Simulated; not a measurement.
## Pressure series in LaAlO3

Start from LaAlO$_{3}$ in the cubic perovskite structure (space group Pm-3m, No. 221).

```yaml
crystal:
  lattice:
    - [3.81214, 0.00000, 0.00000]
    - [0.00000, 3.81214, 0.00000]
    - [0.00000, 0.00000, 3.81214]
  atoms:
    - { symbol: La, position: [0.50000, 0.50000, 0.50000] }
    - { symbol: Al, position: [0.00000, 0.00000, 0.00000] }
    - { symbol: O, position: [0.00000, 0.50000, 0.00000] }
    - { symbol: O, position: [0.50000, 0.00000, 0.00000] }
    - { symbol: O, position: [0.00000, 0.00000, 0.50000] }
```

Cell and atoms are relaxed at each pressure.

Levels (PAW, earlier PAW set): PBE (420 eV, scalar-relativistic without spin-orbit coupling); r2SCAN (500 eV, without spin-orbit coupling).

The base cell above is that of PBE; each level relaxes its own structures.

| case | lattice parameter a, PBE | lattice parameter a, r2SCAN |
|---|---|---|
| pressure −2 GPa | 3.826 Å | 3.799 Å |
| pressure −1 GPa | 3.819 Å | 3.792 Å |
| pressure 3 GPa | 3.793 Å | ? |
| pressure 7 GPa | 3.769 Å | ? |
| pressure 15 GPa | 3.727 Å | ? |
| pressure 30 GPa | 3.662 Å | ? |
| pressure 50 GPa | 3.592 Å | 3.582 Å |
| pressure 75 GPa | 3.523 Å | 3.516 Å |
| pressure 100 GPa | 3.466 Å | 3.461 Å |

**Question.** What belongs in the blanks?

**Answer.** 
- pressure 3 GPa, lattice parameter a, r2SCAN: 3.769 Å
- pressure 7 GPa, lattice parameter a, r2SCAN: 3.748 Å
- pressure 15 GPa, lattice parameter a, r2SCAN: 3.709 Å
- pressure 30 GPa, lattice parameter a, r2SCAN: 3.648 Å

PBE lies above r2SCAN in every row, by 0.005 Å to 0.027 Å. They put the cases in the same order.

Load acts through the strain it causes; cell and atoms are relaxed under it. Whether these cells are dynamically stable was not tested. Competing high-pressure phases were not computed. Many cubic perovskites are stable only at high temperature; tilts and polar distortions were not tested.
